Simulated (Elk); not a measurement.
A self-consistent single point of LaP₂Pd₂ (I4/mmm, 5 atoms in the cell) with Elk.

Method: LDA (PW92), all-electron FP-LAPW, Elk's shipped species files, APW+lo basis with extra local orbitals (Elk).

The change in words: lattice scaled by 0.98. Reference geometry:
```
CELL_PARAMETERS angstrom
     -2.15175     2.15175     5.07452
      2.15175    -2.15175     5.07452
      2.15175     2.15175    -5.07452
ATOMIC_POSITIONS crystal
  La 0.00000 0.00000 0.00000
  P  0.38686 0.38686 0.00000
  P  0.61314 0.61314 0.00000
  Pd 0.75000 0.25000 0.50000
  Pd 0.25000 0.75000 0.50000
```

Reference input (self-consistent single point, DFT, LDA (PW92), all-electron FP-LAPW, Elk's shipped species files, APW+lo basis with extra local orbitals): xctype = 3; rgkmax = 7.5; stype = 0; swidth = 0.00734986 Ha; ngridk = 8 8 8; tforce = true; gmaxvr = 18 1/bohr; lmaxapw = 10; lmaxo = 8; nxlo = 2; lorbcnd = true; lradstp = 2. This run's input differs from it in these lines:

```diff
@@ -49,5 +49,5 @@
 avec
-   -2.1517460000    2.1517460000    5.0745180000
-    2.1517460000   -2.1517460000    5.0745180000
-    2.1517460000    2.1517460000   -5.0745180000
+   -2.1087110000    2.1087110000    4.9730280000
+    2.1087110000   -2.1087110000    4.9730280000
+    2.1087110000    2.1087110000   -4.9730280000
```

The program printed (abridged):

```
│ Self-consistent loop started │
│ Loop number : 1 │
 total energy                :     -19233.7583470
│ Loop number : 2 │
 total energy                :     -19224.3079176
RMS change in Kohn-Sham potential (target) :   0.5708866592     (  0.1000000000E-05)
Absolute change in total energy (target)   :    9.450429482     (  0.1000000000E-03)
│ Loop number : 3 │
 total energy                :     -19260.0927319
RMS change in Kohn-Sham potential (target) :   0.6159604775     (  0.1000000000E-05)
Absolute change in total energy (target)   :    33.42220702     (  0.1000000000E-03)
│ Loop number : 4 │
   [... lines left out ...]
Absolute change in total energy (target)   :   0.3703215443E-03 (  0.1000000000E-03)
│ Loop number : 53 │
 total energy                :     -19258.1446358
RMS change in Kohn-Sham potential (target) :   0.2299736086E-06 (  0.1000000000E-05)
Absolute change in total energy (target)   :   0.1647076388E-03 (  0.1000000000E-03)
│ Loop number : 54 │
 total energy                :     -19258.1446055
RMS change in Kohn-Sham potential (target) :   0.1070019155E-07 (  0.1000000000E-05)
Absolute change in total energy (target)   :   0.7151269165E-04 (  0.1000000000E-03)
Convergence targets achieved

│ Loop number : 55 │

Energies :
 Fermi                       :     0.398751924830
 total energy                :     -19258.1446094

Density of states at Fermi energy :    41.08791227
 (states/Hartree/unit cell)

Estimated indirect band gap :   0.8295446689E-03
 from k-point      5 to k-point     42
Estimated direct band gap   :   0.9110573183E-02
 at k-point     43

Charges :
 core                        :    122.0000000
 valence                     :    57.00000000
 interstitial                :    10.00649321
 muffin-tins (core leakage)
  species :    1 (La)
   atom    1                 :    54.05925558     (  0.7801484916E-03)
  species :    2 (P)
   atom    1                 :    12.81854018     (  0.8819185810E-03)
   atom    2                 :    12.81854018     (  0.8819185810E-03)
   [... lines left out ...]
   total force               :     0.00000000    0.00000000   -0.00000000
   total magnitude           :     0.00000000
  atom :    2
   Hellmann-Feynman          :     0.00000000   -0.00000000    0.00000000
   IBS                       :     0.00000000    0.00000000   -0.00000000
   total force               :     0.00000000    0.00000000   -0.00000000
   total magnitude           :     0.00000000
```

The run converged in 55 iterations. The count includes the last loop, which Elk runs after its targets are met. Against the reference run the total energy drops by 26.6 meV/atom.

The starting cell comes from a database of computed structures (which also holds hypothetical and non-ambient phases and stackings), without a prior relaxation at this level. Its lattice was rescaled by a random factor within 2.5 % of one. For this run, on top of that: lattice scaled by 0.98. Spin polarisation is off. Values depend on the basis (sphere radii, cutoffs, local orbitals), which need not be converged. The log's line on a gap gives a spacing of levels on this mesh, which the program prints for metals too.

Cost on one core of a shared machine: roughly 10 min.
